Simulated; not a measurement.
# Response to strain in Li2S

Start from Li2S in the anti-fluorite structure (space group Fm-3m, No. 225; a = 5.655 Å). Axes: x, y, z lie along the cube axes.

Strains are applied to the cell and any free atomic positions relax.

Computed with PBEsol, no spin-orbit coupling.

Notes on the quantities. energy relative to the base: free energy F.

```csv
case,electron mass,gap character,energy relative to the base,smallest direct gap,shortest interatomic distance
base,"0.62 mₑ along k, 0.33 mₑ across (at X)",–,0 meV/atom,4.21 eV,2.449 Å
uniaxial strain ε_zz = −2.50 %,"0.57 mₑ along k, 0.33 mₑ across (at X)","indirect, Γ → M",+2.6 meV/atom,4.29 eV,2.428 Å
uniaxial strain ε_zz = −2.00 %,"0.60 mₑ along k, 0.33 mₑ across (at X)","indirect, Γ → M",+1.6 meV/atom,4.27 eV,2.432 Å
uniaxial strain ε_zz = −1.00 %,"0.61 mₑ along k, 0.33 mₑ across (at X)","indirect, Γ → M",+0.4 meV/atom,4.24 eV,2.441 Å
uniaxial strain ε_zz = −0.50 %,"0.61 mₑ along k, 0.33 mₑ across (at X)","indirect, Γ → M",+0.1 meV/atom,4.23 eV,2.445 Å
uniaxial strain ε_zz = +0.50 %,"0.62 mₑ along k, 0.33 mₑ across (at X)","indirect, Γ → X",+0.1 meV/atom,4.18 eV,2.453 Å
uniaxial strain ε_zz = +1.00 %,"0.62 mₑ along k, 0.33 mₑ across (at X)","indirect, Γ → X",+0.4 meV/atom,4.15 eV,2.457 Å
uniaxial strain ε_zz = +2.00 %,"0.62 mₑ along k, 0.34 mₑ across (at X)","indirect, Γ → X",+1.6 meV/atom,4.09 eV,2.465 Å
uniaxial strain ε_zz = +2.50 %,"0.62 mₑ along k, 0.34 mₑ across (at X)","indirect, Γ → X",+2.5 meV/atom,4.06 eV,2.469 Å
uniaxial strain ε_zz = +3.00 %,"0.61 mₑ along k, 0.34 mₑ across (at X)","indirect, Γ → X",+3.5 meV/atom,4.03 eV,2.473 Å
```

Masses are band curvatures over ±0.01 Å⁻¹ around the edge. Along k means along the line from Γ to the band edge. No phonon test of stability was made. k-point labels follow each cell's own Brillouin zone.
